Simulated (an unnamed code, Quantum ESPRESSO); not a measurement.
An unnamed-code input for a self-consistent single point of P3N5 (Imm2, 8 atoms in the cell) (DFT, PBEsol, plane waves, PAW files made with PBE):

Unnamed-code input:
```yaml
crystal:
  lattice:
    - [-1.310536, 6.508879, 2.238206]
    - [1.310536, -6.508879, 2.238206]
    - [1.310536, 6.508879, -2.238206]
  atoms:
    - { symbol: P, position: [0.858520, 0.541340, 0.317180] }
    - { symbol: P, position: [0.224160, 0.541340, 0.682820] }
    - { symbol: P, position: [0.702130, 0.702130, 0.000000] }
    - { symbol: N, position: [0.490870, 0.264490, 0.226380] }
    - { symbol: N, position: [0.038110, 0.264490, 0.773620] }
    - { symbol: N, position: [0.818620, 0.922410, 0.896210] }
    - { symbol: N, position: [0.026200, 0.922410, 0.103790] }
    - { symbol: N, position: [0.506070, 0.006070, 0.500000] }
kpoints:
  mp_grid:
    grid: [7, 7, 7]
hamiltonian:
  xc: pbesol
  pseudopotentials:
    paw: { folder: ./paw }
    kind: paw
scf:
  occupations:
    method: fixed
output:
  forces: true
  eigenvalues: true
  stress: true
```

Q: Write the same calculation as an input for Quantum ESPRESSO.

A: One input that does it (others would too):

```fortran
&CONTROL
    calculation = 'scf'
    prefix = 'P3N5'
    outdir = './out'
    pseudo_dir = './'
    verbosity = 'high'
    tprnfor = .true.
    tstress = .true.
/
&SYSTEM
    ibrav = 11
    celldm(1) = 4.95310823
    celldm(2) = 4.9665777972
    celldm(3) = 1.7078554118
    nat = 8
    ntyp = 2
    ecutwfc = 40
    ecutrho = 200
    occupations = 'fixed'
    nbnd = 28
/
&ELECTRONS
    conv_thr = 1.0e-11
    mixing_beta = 0.3
/
ATOMIC_SPECIES
P     30.9738  p_pbesol_v1.5.uspp.F.UPF
N     14.0070  n_pbesol_v1.2.uspp.F.UPF
ATOMIC_POSITIONS {crystal}
P     0.54134000   -0.31718000    0.85852000
P    -0.45866000    0.31718000    0.22416000
P     0.70213000    0.00000000    0.70213000
N     0.26449000   -0.22638000    0.49087000
N    -0.73551000    0.22638000    0.03811000
N    -0.07759000    0.10379000    0.81862000
N    -0.07759000    0.89621000    0.02620000
N     0.00607000   -0.50000000    0.50607000
K_POINTS {automatic}
7 7 7  0 0 0
```

Basis, cutoffs, solver keys and any potentials are the target program's own. This input uses DFT, PBEsol, plane waves, GBRV 1.5 ultrasoft (PBESOL) pseudopotentials.

The starting cell comes from a database of computed structures (which also holds hypothetical and non-ambient phases and stackings), without a prior relaxation at this level. Its lattice was rescaled by a random factor within 2.5 % of one. For this run, on top of that: lattice scaled by 0.98.
